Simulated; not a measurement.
```
CELL_PARAMETERS angstrom
      4.37775     0.00000     0.00000
      0.00000     6.17891     0.00000
      0.00000     0.00000    16.42355
ATOMIC_POSITIONS crystal
  Ga 0.00000 0.00072 0.99863
  As 0.50000 0.23337 0.99931
  Ga 0.50000 0.49475 0.11766
  As 0.00000 0.73610 0.11695
  Ga 0.00000 0.99460 0.23775
  As 0.50000 0.23730 0.23775
  Ga 0.50000 0.49475 0.35783
  As 0.00000 0.73610 0.35854
  Ga 0.00000 0.00072 0.47686
  As 0.50000 0.23337 0.47618
  In 0.50000 0.51084 0.60306
  As 0.00000 0.76783 0.60241
  In 0.00000 0.01398 0.73775
  As 0.50000 0.26694 0.73775
  In 0.50000 0.51084 0.87243
  As 0.00000 0.76783 0.87308
```

Method: PBE (plane waves to 420 eV, PAW). No spin–orbit coupling; PBE gaps are too small against experiment. Its k-point mesh 7×5×2, Fermi–Dirac width 0.01 eV.

### Question
This cell holds two materials in layers. Name them, and say whether PBE leaves a sizeable gap.

### Answer
A (110) superlattice of 5 layers of GaAs and 3 of InAs (both in the zinc blende type), in-plane lattice that of InAs; the cell holds Ga5As8In3; the substrate's cell, relaxed on its own mesh, departs from cubic by 0.2 %.
| Quantity | Value |
|---|---|
| strain of bulk GaAs held on this lattice, in plane and along the normal | +7.75 and +7.54 %, then -2.54 % |
| PBE gap of the superlattice over the mesh and listed points off it | 0.06 eV |

So PBE leaves no sizeable gap. The 0.06 eV is an upper bound: the conduction minimum is at Γ and the highest valence state found is at the next mesh point along the first axis, so a denser mesh may close the gap.
